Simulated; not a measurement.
Given:

```yaml
crystal:
  lattice:
    - [0.00000, 3.12778, 3.12778]
    - [3.12778, 0.00000, 3.12778]
    - [3.12778, 3.12778, 0.00000]
  atoms:
    - { symbol: Sn, position: [0.00000, 0.00000, 0.00000] }
    - { symbol: Se, position: [0.50000, 0.50000, 0.50000] }
```

No spin polarisation.

Level of theory: PBE, PAW, 420 eV (without spin-orbit coupling), earlier PAW set. k-mesh 9×9×9 (Γ-centred); smearing 0.05 eV (Fermi–Dirac).

**Question.** What pressure does the calculation give?

**Answer.** -3.8 GPa.

**Question.** What space group does the calculation give?

**Answer.** Fm-3m (No. 225).

The cells carry an imposed strain or load. Stability against distortions was not tested. The cell was made from SnSe in the rock salt structure (space group Fm-3m, No. 225) by this change: isotropic strain +3.22 %.
